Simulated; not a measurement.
Step 3 of a relaxation of a melt-quenched model of amorphous Si16O36 on diamond (111). It is a model cell: composition and starting density were chosen by hand.

```yaml
crystal:
  lattice:
    - [7.57640, 0.00000, 0.00000]
    - [0.00000, 8.74847, 0.00000]
    - [0.00000, 0.00000, 22.59475]
  atoms:
    - { symbol: C, position: [0.15913, 0.08128, 0.02128] }
    - { symbol: C, position: [0.98824, 0.32811, 0.01465] }
    - { symbol: C, position: [0.16156, 0.57976, 0.02000] }
    - { symbol: C, position: [0.99012, 0.83007, 0.01896] }
    - { symbol: C, position: [0.49545, 0.07959, 0.02109] }
    - { symbol: C, position: [0.33094, 0.32708, 0.00974] }
    - { symbol: C, position: [0.49850, 0.58145, 0.01188] }
    - { symbol: C, position: [0.31795, 0.83394, 0.01106] }
    - { symbol: C, position: [0.82217, 0.08690, 0.01347] }
    - { symbol: C, position: [0.67151, 0.32940, 0.01780] }
    - { symbol: C, position: [0.82748, 0.57547, 0.01359] }
    - { symbol: C, position: [0.65743, 0.82519, 0.01088] }
    - { symbol: C, position: [0.99336, 0.99647, 0.03087] }
    - { symbol: C, position: [0.15809, 0.24749, 0.03221] }
    - { symbol: C, position: [0.99674, 0.49354, 0.03287] }
    - { symbol: C, position: [0.15580, 0.74654, 0.03417] }
    - { symbol: C, position: [0.32611, 0.99999, 0.03435] }
    - { symbol: C, position: [0.49906, 0.24605, 0.03504] }
    - { symbol: C, position: [0.32990, 0.49657, 0.03221] }
    - { symbol: C, position: [0.49093, 0.74699, 0.03491] }
    - { symbol: C, position: [0.66016, 0.99512, 0.03407] }
    - { symbol: C, position: [0.83079, 0.24776, 0.04242] }
    - { symbol: C, position: [0.66308, 0.49546, 0.03843] }
    - { symbol: C, position: [0.82682, 0.74565, 0.03392] }
    - { symbol: C, position: [0.99630, 0.99637, 0.10494] }
    - { symbol: C, position: [0.16306, 0.24762, 0.10472] }
    - { symbol: C, position: [0.99647, 0.49655, 0.10516] }
    - { symbol: C, position: [0.16143, 0.74622, 0.10561] }
    - { symbol: C, position: [0.32975, 0.99788, 0.10586] }
    - { symbol: C, position: [0.49689, 0.24703, 0.10546] }
    - { symbol: C, position: [0.33127, 0.49592, 0.10429] }
    - { symbol: C, position: [0.49326, 0.74751, 0.10418] }
    - { symbol: C, position: [0.66301, 0.99448, 0.10488] }
    - { symbol: C, position: [0.83046, 0.24579, 0.10796] }
    - { symbol: C, position: [0.66311, 0.49762, 0.10597] }
    - { symbol: C, position: [0.82701, 0.74468, 0.10501] }
    - { symbol: C, position: [0.99798, 0.16358, 0.12819] }
    - { symbol: C, position: [0.16400, 0.41408, 0.12682] }
    - { symbol: C, position: [0.99543, 0.66305, 0.12744] }
    - { symbol: C, position: [0.16272, 0.91363, 0.12724] }
    - { symbol: C, position: [0.32971, 0.16464, 0.12748] }
    - { symbol: C, position: [0.49722, 0.41390, 0.12787] }
    - { symbol: C, position: [0.32905, 0.66300, 0.12720] }
    - { symbol: C, position: [0.49621, 0.91323, 0.12751] }
    - { symbol: C, position: [0.66309, 0.16243, 0.12832] }
    - { symbol: C, position: [0.83038, 0.41378, 0.12871] }
    - { symbol: C, position: [0.66087, 0.66381, 0.12788] }
    - { symbol: C, position: [0.82949, 0.91189, 0.12701] }
    - { symbol: C, position: [0.99902, 0.16337, 0.19663] }
    - { symbol: C, position: [0.16476, 0.41433, 0.19615] }
    - { symbol: C, position: [0.99690, 0.66379, 0.19640] }
    - { symbol: C, position: [0.16382, 0.91411, 0.19646] }
    - { symbol: C, position: [0.33088, 0.16428, 0.19642] }
    - { symbol: C, position: [0.49732, 0.41427, 0.19663] }
    - { symbol: C, position: [0.33035, 0.66383, 0.19640] }
    - { symbol: C, position: [0.49688, 0.91373, 0.19636] }
    - { symbol: C, position: [0.66326, 0.16296, 0.19651] }
    - { symbol: C, position: [0.83123, 0.41482, 0.19668] }
    - { symbol: C, position: [0.66270, 0.66452, 0.19653] }
    - { symbol: C, position: [0.83075, 0.91336, 0.19627] }
    - { symbol: C, position: [0.16516, 0.08093, 0.21941] }
    - { symbol: C, position: [0.99874, 0.33120, 0.21902] }
    - { symbol: C, position: [0.16452, 0.58093, 0.21915] }
    - { symbol: C, position: [0.99758, 0.83058, 0.21897] }
    - { symbol: C, position: [0.49718, 0.08044, 0.21902] }
    - { symbol: C, position: [0.33122, 0.33120, 0.21923] }
    - { symbol: C, position: [0.49698, 0.58105, 0.21947] }
    - { symbol: C, position: [0.33065, 0.83092, 0.21928] }
    - { symbol: C, position: [0.83131, 0.08053, 0.21885] }
    - { symbol: C, position: [0.66438, 0.33094, 0.21884] }
    - { symbol: C, position: [0.83014, 0.58143, 0.21904] }
    - { symbol: C, position: [0.66365, 0.83058, 0.21918] }
    - { symbol: C, position: [0.16646, 0.08148, 0.28831] }
    - { symbol: C, position: [0.99933, 0.33202, 0.28761] }
    - { symbol: C, position: [0.16511, 0.58152, 0.28821] }
    - { symbol: C, position: [0.99874, 0.83132, 0.28785] }
    - { symbol: C, position: [0.49846, 0.08096, 0.28737] }
    - { symbol: C, position: [0.33292, 0.33130, 0.28836] }
    - { symbol: C, position: [0.49825, 0.58194, 0.28877] }
    - { symbol: C, position: [0.33153, 0.83197, 0.28844] }
    - { symbol: C, position: [0.83207, 0.08161, 0.28730] }
    - { symbol: C, position: [0.66511, 0.33151, 0.28730] }
    - { symbol: C, position: [0.83114, 0.58204, 0.28764] }
    - { symbol: C, position: [0.66438, 0.83165, 0.28807] }
    - { symbol: C, position: [0.99893, 0.99861, 0.30944] }
    - { symbol: C, position: [0.16616, 0.24842, 0.31038] }
    - { symbol: C, position: [0.99767, 0.49923, 0.30979] }
    - { symbol: C, position: [0.16549, 0.74848, 0.31118] }
    - { symbol: C, position: [0.33389, 0.99912, 0.31161] }
    - { symbol: C, position: [0.50044, 0.24682, 0.30979] }
    - { symbol: C, position: [0.33264, 0.49780, 0.31086] }
    - { symbol: C, position: [0.49741, 0.74933, 0.31143] }
    - { symbol: C, position: [0.66483, 0.99863, 0.30956] }
    - { symbol: C, position: [0.83230, 0.24936, 0.30928] }
    - { symbol: C, position: [0.66544, 0.49830, 0.30982] }
    - { symbol: C, position: [0.83157, 0.74852, 0.30978] }
    - { symbol: C, position: [0.00124, 0.99950, 0.38093] }
    - { symbol: C, position: [0.16804, 0.25010, 0.38343] }
    - { symbol: C, position: [0.00280, 0.49775, 0.37908] }
    - { symbol: C, position: [0.16856, 0.74906, 0.38006] }
    - { symbol: C, position: [0.33726, 0.00005, 0.38104] }
    - { symbol: C, position: [0.50471, 0.24963, 0.37916] }
    - { symbol: C, position: [0.33515, 0.49630, 0.38394] }
    - { symbol: C, position: [0.50297, 0.74787, 0.38220] }
    - { symbol: C, position: [0.67183, 0.99746, 0.37837] }
    - { symbol: C, position: [0.83842, 0.24838, 0.37806] }
    - { symbol: C, position: [0.66755, 0.49932, 0.38216] }
    - { symbol: C, position: [0.83308, 0.74867, 0.38215] }
    - { symbol: C, position: [0.00308, 0.16471, 0.39378] }
    - { symbol: C, position: [0.16801, 0.41592, 0.39592] }
    - { symbol: C, position: [0.00204, 0.66376, 0.40116] }
    - { symbol: C, position: [0.17017, 0.91804, 0.40292] }
    - { symbol: C, position: [0.33921, 0.16871, 0.40449] }
    - { symbol: C, position: [0.50332, 0.41457, 0.39494] }
    - { symbol: C, position: [0.33283, 0.66675, 0.40619] }
    - { symbol: C, position: [0.50654, 0.91624, 0.40422] }
    - { symbol: C, position: [0.67575, 0.16467, 0.40091] }
    - { symbol: C, position: [0.83735, 0.41365, 0.40241] }
    - { symbol: C, position: [0.66936, 0.66423, 0.39648] }
    - { symbol: C, position: [0.83708, 0.91464, 0.39400] }
    - { symbol: Si, position: [0.15815, 0.77838, 0.50550] }
    - { symbol: Si, position: [0.46546, 0.04973, 0.84318] }
    - { symbol: Si, position: [0.89867, 0.53006, 0.51236] }
    - { symbol: Si, position: [0.58703, 0.61566, 0.93213] }
    - { symbol: Si, position: [0.27415, 0.56906, 0.84968] }
    - { symbol: Si, position: [0.21996, 0.44102, 0.71768] }
    - { symbol: Si, position: [0.64840, 0.05469, 0.62819] }
    - { symbol: Si, position: [0.83252, 0.77108, 0.58369] }
    - { symbol: Si, position: [0.96903, 0.17193, 0.71142] }
    - { symbol: Si, position: [0.37208, 0.31592, 0.92633] }
    - { symbol: Si, position: [0.12613, 0.61641, 0.60996] }
    - { symbol: Si, position: [0.77709, 0.31660, 0.93929] }
    - { symbol: Si, position: [0.52462, 0.09458, 0.49691] }
    - { symbol: Si, position: [0.18177, 0.86527, 0.88615] }
    - { symbol: Si, position: [0.35726, 0.13990, 0.71513] }
    - { symbol: Si, position: [0.86780, 0.10028, 0.84649] }
    - { symbol: O, position: [0.34062, 0.90067, 0.83909] }
    - { symbol: O, position: [0.23876, 0.56715, 0.66615] }
    - { symbol: O, position: [0.89345, 0.11502, 0.77469] }
    - { symbol: O, position: [0.26396, 0.52326, 0.78029] }
    - { symbol: O, position: [0.42255, 0.14325, 0.78332] }
    - { symbol: O, position: [0.24987, 0.72653, 0.56892] }
    - { symbol: O, position: [0.57305, 0.38875, 0.91102] }
    - { symbol: O, position: [0.56295, 0.12859, 0.56664] }
    - { symbol: O, position: [0.97242, 0.85626, 0.54102] }
    - { symbol: O, position: [0.15624, 0.07876, 0.70143] }
    - { symbol: O, position: [0.23190, 0.41718, 0.88925] }
    - { symbol: O, position: [0.32430, 0.67123, 0.46729] }
    - { symbol: O, position: [0.64825, 0.80249, 0.94860] }
    - { symbol: O, position: [0.04858, 0.48384, 0.56160] }
    - { symbol: O, position: [0.02178, 0.98689, 0.87517] }
    - { symbol: O, position: [0.67334, 0.01675, 0.85116] }
    - { symbol: O, position: [0.94866, 0.69664, 0.63755] }
    - { symbol: O, position: [0.80726, 0.54829, 0.94726] }
    - { symbol: O, position: [0.47022, 0.63431, 0.87099] }
    - { symbol: O, position: [0.86356, 0.27859, 0.87183] }
    - { symbol: O, position: [0.74416, 0.62584, 0.54555] }
    - { symbol: O, position: [0.84304, 0.40344, 0.46505] }
    - { symbol: O, position: [0.68330, 0.87886, 0.61022] }
    - { symbol: O, position: [0.29594, 0.84732, 0.94925] }
    - { symbol: O, position: [0.37094, 0.31955, 0.69770] }
    - { symbol: O, position: [0.38436, 0.14541, 0.89971] }
    - { symbol: O, position: [0.52060, 0.91897, 0.46811] }
    - { symbol: O, position: [0.16466, 0.93166, 0.46413] }
    - { symbol: O, position: [0.49302, 0.04120, 0.67636] }
    - { symbol: O, position: [0.02566, 0.35471, 0.71591] }
    - { symbol: O, position: [0.00258, 0.65853, 0.46608] }
    - { symbol: O, position: [0.82321, 0.14059, 0.65757] }
    - { symbol: O, position: [0.12064, 0.69305, 0.86650] }
    - { symbol: O, position: [0.35039, 0.18319, 0.46821] }
    - { symbol: O, position: [0.80476, 0.11859, 0.95359] }
    - { symbol: O, position: [0.69556, 0.16377, 0.46254] }
```

The numbers are results of PBE, scalar-relativistic without spin-orbit coupling (plane waves to 420 eV, PAW), not measurements. Sampling: a 2×2×1 Γ-centred mesh; Fermi-Dirac width 0.05 eV; no spin polarisation.

Problem. List the forces that the calculation returns.

Solution. 
```tsv
atom	Fx	Fy	Fz
C1	-0.18	0.05	-0.06
C2	-0.19	0.04	-0.53
C3	0.04	-0.16	-0.13
C4	0.02	0.05	-0.01
C5	-0.07	0.01	-0.02
C6	-0.02	0.07	0.24
C7	-0.09	-0.08	0.17
C8	-0.03	0.05	-0.09
C9	0.14	-0.05	-0.05
C10	-0.31	-0.01	0.07
C11	0.01	-0.02	-0.59
C12	0.00	0.06	-0.10
C13	0.18	-0.09	-0.20
C14	0.25	-0.23	-0.01
C15	0.04	0.23	0.36
C16	-0.03	-0.09	-0.07
C17	-0.04	0.04	-0.07
C18	-0.05	-0.12	-0.12
C19	-0.10	0.04	-0.12
C20	-0.05	-0.01	0.00
C21	-0.18	0.01	0.03
C22	-0.03	-0.01	-0.30
C23	0.01	-0.01	-0.13
C24	0.09	-0.07	0.11
C25	0.03	0.04	0.36
C26	0.02	0.15	0.09
C27	-0.07	0.01	0.10
C28	0.07	0.04	0.05
C29	0.00	-0.06	0.07
C30	-0.01	0.07	0.04
C31	-0.02	0.03	0.02
C32	-0.01	0.00	-0.07
C33	0.04	0.03	0.01
C34	0.04	0.02	-0.03
C35	-0.04	-0.01	0.04
C36	0.00	0.09	-0.11
C37	0.06	-0.07	0.01
C38	-0.01	-0.03	0.02
C39	-0.01	-0.04	-0.05
C40	-0.06	0.01	-0.02
C41	0.01	-0.05	-0.03
C42	-0.10	-0.03	-0.01
C43	-0.01	-0.04	-0.01
C44	-0.01	0.00	0.04
C45	-0.04	-0.09	0.02
C46	0.04	0.07	0.06
C47	0.04	0.01	0.00
C48	-0.01	-0.03	0.00
C49	-0.02	0.04	0.05
C50	0.00	0.01	0.09
C51	0.02	0.03	0.01
C52	0.02	0.01	0.05
C53	-0.01	0.05	0.03
C54	0.02	0.03	0.00
C55	-0.01	0.04	0.02
C56	-0.01	0.03	-0.01
C57	0.05	0.08	-0.03
C58	-0.01	-0.04	0.04
C59	0.01	0.01	-0.03
C60	0.01	0.06	0.00
C61	0.01	-0.03	-0.05
C62	0.02	0.00	-0.02
C63	-0.01	-0.01	-0.04
C64	-0.01	-0.01	-0.02
C65	-0.02	-0.04	0.01
C66	-0.02	-0.03	-0.07
C67	0.00	-0.01	-0.03
C68	-0.01	-0.02	0.03
C69	0.00	-0.04	-0.01
C70	-0.02	-0.01	0.04
C71	0.00	0.00	-0.03
C72	-0.01	0.00	0.00
C73	-0.03	0.05	0.03
C74	0.04	-0.02	0.00
C75	0.02	0.00	-0.03
C76	-0.05	0.02	0.03
C77	0.03	0.05	-0.02
C78	-0.05	0.07	0.06
C79	0.00	-0.01	0.02
C80	0.03	0.00	-0.01
C81	0.03	0.00	-0.05
C82	0.01	0.03	-0.04
C83	-0.01	0.00	0.01
C84	0.03	-0.03	-0.04
C85	0.08	-0.06	-0.17
C86	0.06	-0.06	-0.26
C87	0.03	0.01	0.10
C88	0.06	0.01	0.01
C89	-0.05	-0.05	-0.02
C90	-0.03	-0.04	0.07
C91	0.01	0.06	-0.27
C92	0.00	-0.03	0.08
C93	0.00	-0.04	0.09
C94	0.00	0.01	0.05
C95	0.05	-0.03	-0.17
C96	0.06	-0.02	-0.18
C97	-0.15	0.13	0.10
C98	-0.14	0.07	0.16
C99	0.10	-0.06	-0.11
C100	-0.07	-0.02	0.04
C101	0.03	0.05	0.11
C102	-0.06	0.15	0.04
C103	0.02	-0.06	0.07
C104	0.04	0.00	-0.04
C105	0.06	-0.02	0.00
C106	0.06	-0.05	-0.04
C107	-0.12	0.04	0.11
C108	-0.10	0.12	0.04
C109	0.13	0.00	0.04
C110	0.08	-0.08	0.05
C111	-0.09	-0.02	0.22
C112	-0.07	0.00	-0.15
C113	-0.02	0.01	0.09
C114	-0.04	0.14	0.09
C115	0.05	-0.07	-0.22
C116	0.02	-0.03	0.09
C117	-0.08	-0.01	-0.05
C118	-0.03	0.04	0.07
C119	0.04	-0.03	0.04
C120	0.05	-0.05	0.03
Si121	0.34	-0.08	0.06
Si122	0.19	-0.01	0.00
Si123	-0.02	0.03	0.11
Si124	0.06	0.02	0.05
Si125	0.01	0.01	-0.01
Si126	-0.07	-0.03	0.06
Si127	0.13	0.06	0.16
Si128	-0.02	-0.01	-0.03
Si129	-0.03	-0.02	0.23
Si130	0.32	0.14	-0.38
Si131	0.00	0.11	0.02
Si132	1.15	-0.25	0.62
Si133	0.17	0.10	0.29
Si134	-0.12	-0.01	-0.03
Si135	-0.01	-0.01	0.10
Si136	-0.12	0.09	0.36
O137	-0.01	0.09	0.03
O138	0.12	-0.01	-0.08
O139	0.11	0.04	-0.20
O140	0.02	0.05	0.03
O141	-0.06	0.09	-0.06
O142	0.11	0.03	0.07
O143	-0.52	0.00	-0.07
O144	-0.10	-0.13	-0.27
O145	-0.06	-0.10	0.00
O146	0.01	0.00	-0.05
O147	-0.04	-0.03	0.16
O148	-0.21	0.10	0.18
O149	0.00	-0.02	0.02
O150	-0.04	0.05	-0.08
O151	0.13	-0.02	0.00
O152	-0.06	0.02	-0.22
O153	-0.03	-0.06	0.07
O154	-0.14	0.34	0.47
O155	0.13	-0.01	-0.04
O156	0.06	-0.10	-0.21
O157	0.02	-0.03	-0.02
O158	0.04	-0.02	-0.06
O159	-0.03	-0.01	0.04
O160	-0.03	-0.07	-0.05
O161	0.00	-0.02	-0.05
O162	-0.14	-0.17	0.33
O163	-0.11	-0.01	-0.06
O164	-0.01	0.06	-0.02
O165	0.03	-0.01	-0.04
O166	0.02	-0.02	-0.08
O167	-0.10	0.04	-0.23
O168	-0.07	-0.05	-0.08
O169	-0.02	0.01	-0.02
O170	-0.05	-0.04	-0.17
O171	-0.29	-0.27	0.10
O172	-0.05	0.03	-0.07
```
(forces in eV/Å)
